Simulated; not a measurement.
```yaml
crystal:
  lattice:
    - [4.38128, 0.00000, 0.00000]
    - [-2.19064, 3.79430, 0.00000]
    - [0.00000, 0.00000, 59.81877]
  atoms:
    - { symbol: Cd, position: [0.00000, 0.00000, 0.00161] }
    - { symbol: Se, position: [0.00000, 0.00000, 0.04611] }
    - { symbol: Cd, position: [0.33333, 0.66667, 0.06132] }
    - { symbol: Te, position: [0.33333, 0.66667, 0.10892] }
    - { symbol: Cd, position: [0.66667, 0.33333, 0.12876] }
    - { symbol: Te, position: [0.66667, 0.33333, 0.17603] }
    - { symbol: Cd, position: [0.00000, 0.00000, 0.19588] }
    - { symbol: Te, position: [0.00000, 0.00000, 0.24315] }
    - { symbol: Cd, position: [0.33333, 0.66667, 0.26302] }
    - { symbol: Te, position: [0.33333, 0.66667, 0.31030] }
    - { symbol: Cd, position: [0.66667, 0.33333, 0.33017] }
    - { symbol: Te, position: [0.66667, 0.33333, 0.37745] }
    - { symbol: Cd, position: [0.00000, 0.00000, 0.39733] }
    - { symbol: Te, position: [0.00000, 0.00000, 0.44461] }
    - { symbol: Cd, position: [0.33333, 0.66667, 0.46448] }
    - { symbol: Te, position: [0.33333, 0.66667, 0.51176] }
    - { symbol: Cd, position: [0.66667, 0.33333, 0.53164] }
    - { symbol: Te, position: [0.66667, 0.33333, 0.57892] }
    - { symbol: Cd, position: [0.00000, 0.00000, 0.59879] }
    - { symbol: Te, position: [0.00000, 0.00000, 0.64607] }
    - { symbol: Cd, position: [0.33333, 0.66667, 0.66595] }
    - { symbol: Te, position: [0.33333, 0.66667, 0.71323] }
    - { symbol: Cd, position: [0.66667, 0.33333, 0.73310] }
    - { symbol: Te, position: [0.66667, 0.33333, 0.78038] }
    - { symbol: Cd, position: [0.00000, 0.00000, 0.80026] }
    - { symbol: Te, position: [0.00000, 0.00000, 0.84753] }
    - { symbol: Cd, position: [0.33333, 0.66667, 0.86741] }
    - { symbol: Te, position: [0.33333, 0.66667, 0.91468] }
    - { symbol: Cd, position: [0.66667, 0.33333, 0.93454] }
    - { symbol: Te, position: [0.66667, 0.33333, 0.98179] }
```

All values below come from PBE (plane waves to 420 eV, PAW). Scalar-relativistic, without spin–orbit coupling; with elements this heavy it can move edges by tenths of an eV. Its k-point mesh 6×6×1, Fermi–Dirac width 0.01 eV.

Problem. This cell holds two materials in layers. Name them, and give its gap.

Solution. A (111) superlattice of 1 double layers of CdSe and 14 of CdTe (both in the zinc blende type), in-plane lattice that of CdSe; the cell holds Cd15Se1Te14 (CdSe held in this type, which need not be the stable form).
```
Property                                                                                Result
-----------------------------------------------------------------------  ---------------------
strain of bulk CdTe held on this lattice, in plane and along the normal  -6.40 %, then +5.11 %
PBE gap of the superlattice over the mesh and listed points off it                     0.23 eV
```
